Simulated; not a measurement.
Alloy series in BeTe

Consider BeTe in the zinc blende structure (space group F-43m, No. 216; a = 5.6637 Å).

The other end (x = 1) is BeSb in the zinc blende structure (space group F-43m, No. 216; a hypothetical phase, not in the database extracts checked): 22.29 Å³/atom, gap zero; this end may not be an ambient phase.

Sb replaces a fraction x of Te; each row is one arrangement (x, atoms in the cell, starting space group or random), fully relaxed.

Method: PBE, no spin-orbit coupling.

Notes on the quantities. mixing energy: to 0.01 eV only: unlike meshes or grids; against an end that may be hypothetical; deviation of the volume from the linear: Vegard-type) interpolation.

| case | mixing energy | deviation of the volume from the linear | shortest interatomic distance | density |
|---|---|---|---|---|
| base | – | – | 2.452 Å | 4.99 g/cm³ |
| x(Sb) = 0.25, 8 atoms, Amm2 | +0.02 eV/atom | -0.1 % | 2.432 Å | 4.97 g/cm³ |
| x(Sb) = 0.25, 8 atoms, P-4m2 | +0.01 eV/atom | -0.1 % | 2.420 Å | 4.97 g/cm³ |
| x(Sb) = 0.25, 8 atoms, Cm | +0.02 eV/atom | -0.2 % | 2.421 Å | 4.97 g/cm³ |
| x(Sb) = 0.5, 8 atoms, R3m | +0.01 eV/atom | -0.1 % | 2.385 Å | 4.94 g/cm³ |
| x(Sb) = 0.5, 8 atoms, P-4m2 | +0.01 eV/atom | -0.4 % | 2.402 Å | 4.95 g/cm³ |
| x(Sb) = 0.5, 4 atoms, P-4m2 | 0.00 eV/atom | -0.6 % | 2.406 Å | 4.96 g/cm³ |
| x(Sb) = 0.667, 6 atoms, Imm2 | +0.01 eV/atom | -1.3 % | 2.386 Å | 4.98 g/cm³ |

These are small ordered cells, not random alloys; other orderings at the same x differ. Spin-orbit coupling, missing from the scalar runs, can matter with Te. Stability against distortions was not tested. The final runs are not spin-polarised. An odd electron count without spin: Be4SbTe3, BeSb and Be2SbTe. Under x(Sb) = 0.667, 6 atoms, Imm2 the cell changed shape so far that it is another structure.
